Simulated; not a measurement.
Surface energy of the (332) surface of fcc Ir in its 1x1 cell, outermost plane spacing 0.41 Å in the ideal cut, worked from total energies, which count from the potentials' own zero.

Level of theory: PBE (plane waves to 420 eV, PAW).

Model: 26-atom slab, 10.3 Å thick at the start (thin: gaps and levels are the slab's own), 14x3x1 mesh, Fermi-Dirac 0.1 eV, dipole correction, all atoms relaxed; symmetry of the start imposed; no spin, no spin-orbit, no U.

```tsv
quantity	value
slab, Ir26	-310306.9550 eV
bulk cell, Ir, on the slab's in-plane mesh	-11935.3087 eV
area of one face	35.142 Å²
```

Q: What surface energy follows, as the mean over the slab's two faces?

A: the slab holds N = 26 bulk cells, so E(slab) − N·E(bulk) = 11.072 eV. Divided by 2A = 70.28 Å² this is 157.5 meV/Å², and with 1 eV/Å² = 16.02 J/m², γ = 2.52 J/m².
